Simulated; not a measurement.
Time series of an NVE run of composition SnGe15, cell Sn4Ge60, held well above this temperature first [in the run: it was liquid; density 5.16 g/cm³]. These are PBE (plane waves, PAW) values and carry that method's errors. Free energies are counted from the first row's. On the run's last frame a denser k-mesh moved the forces by 0.089 eV/Å rms, the static pressure by 0.12 GPa and the free energy by 9 meV/atom, which is about how far such values are converged.

```
t (fs)  F − F0 (eV)  E_kin (eV)  P (GPa)
------  -----------  ----------  -------
0.0           0.000      10.591    -0.43
81.0         -0.153      10.746    -0.24
162.0        -0.178      10.769     0.45
243.0        -0.111      10.700    -0.01
324.0         0.074      10.517    -0.50
405.0        -0.046      10.638    -0.35
486.0         0.877       9.716    -0.68
567.0         1.025       9.566    -0.64
648.0        -0.590      11.180    -0.36
729.0         0.938       9.654     0.00
810.0         0.209      10.379    -0.11
891.0         0.114      10.478    -0.71
972.0         0.990       9.599     0.14
1053.0       -1.012      11.604    -0.27
1134.0       -0.961      11.551     0.41
1215.0       -0.115      10.704    -0.36
1296.0       -0.128      10.719    -0.15
1377.0        0.260      10.331    -0.05
1458.0       -0.380      10.970    -0.78
1539.0       -0.065      10.658    -0.73
1620.0       -1.530      12.120    -0.71
1701.0       -0.826      11.415     0.26
1782.0       -0.165      10.757     0.43
1863.0       -0.249      10.840     0.05
1944.0       -0.129      10.720     0.08
2025.0        0.288      10.302     0.20
2106.0        1.508       9.084     0.91
2187.0       -0.376      10.967    -0.09
2268.0       -0.191      10.781    -0.10
2349.0       -1.085      11.675    -0.41
2430.0       -0.298      10.888     0.01
2511.0       -0.672      11.262    -0.01
2592.0       -0.041      10.632    -0.31
2673.0        0.154      10.437    -0.48
2754.0       -0.488      11.077    -0.63
2835.0       -0.058      10.647     0.09
2916.0       -0.179      10.769     0.22
2997.0       -0.191      10.783     0.22
3078.0        0.442      10.150    -0.10
3159.0        0.116      10.475    -0.92
3240.0       -1.036      11.626    -1.01
3321.0       -0.091      10.680     0.42
3402.0        0.414      10.176     0.65
3483.0        0.285      10.305     0.94
3564.0       -0.831      11.421    -0.43
3645.0       -0.741      11.331    -0.45
3726.0        0.039      10.551    -0.58
3807.0        0.044      10.546    -0.24
3888.0       -0.719      11.308    -0.76
3969.0        0.807       9.787     0.02
4050.0       -1.016      11.605     0.19
4131.0        0.471      10.119     0.85
4212.0       -2.113      12.702    -0.63
4293.0       -0.543      11.132    -0.51
4374.0        0.043      10.549    -0.13
4455.0       -0.294      10.886     0.63
4536.0       -0.532      11.123    -0.02
4617.0       -0.407      10.997    -0.25
4698.0       -0.350      10.944     0.51
4779.0        0.441      10.149     0.63
4860.0       -0.727      11.316    -0.04
4941.0       -1.250      11.837     0.82
5022.0       -0.161      10.750     0.56
5103.0       -1.006      11.595     0.09
5184.0       -0.556      11.145     0.51
5265.0       -0.371      10.961     0.74
5346.0        0.135      10.456     0.76
5427.0       -1.037      11.627     0.06
5508.0       -1.861      12.452    -0.34
5589.0        0.067      10.522     0.24
5670.0        0.381      10.211    -0.09
5751.0       -0.804      11.396    -0.79
```

Problem. Estimate the mean temperature and pressure of the run and judge its energy conservation.

Solution. With 3N − 3 = 189 degrees of freedom, T = 2⟨E_kin⟩/((3N − 3)k_B) = 1341 ± 11 K over all steps; mean pressure -0.08 ± 0.09 GPa; F + E_kin drifts by 0.00 meV/atom per ps, negligible against the kinetic energy of about 0.17 eV/atom.
